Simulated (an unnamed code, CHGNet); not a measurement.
# Enthalpy of formation of CsCl-type TiCo: levels of theory against measurement

Reference value: -0.428 ± 0.009 eV/atom (measured, 298 K, copied from a table, unchecked, not corrected to a static lattice; as tabulated in Wang et al. (2021), doi:10.1038/s41598-021-94550-5).

```tsv
level (code)	value (eV/atom)	difference (eV/atom)
CHGNet-r²SCAN	-0.409	+0.019
LDA (unnamed code)	-0.450	-0.022
PBE (unnamed code)	-0.381	+0.047
rVV10 (unnamed code)	-0.395	+0.033
r²SCAN (unnamed code)	-0.271	+0.157
```

Any of these levels can be the nearest once the reference is moved by up to 0.100 eV/atom (a margin picked here for doubts on the reference and the settings, and for temperature and zero-point motion) and values within 0.010 eV/atom count as equal.

The measured value isn't corrected to a static lattice, so vibrations enter the comparison.  Each level is taken at its own relaxed cell. The unnamed code's density-functional and Hartree–Fock values are scalar-relativistic unless marked +SOC, with PAW data made under PBE.

Machine-learned potentials (CHGNet-r²SCAN) are trained on DFT data: a solid inside that data is no test of them.

Differences are worked out from the printed values.

The unnamed code is a first-principles code.
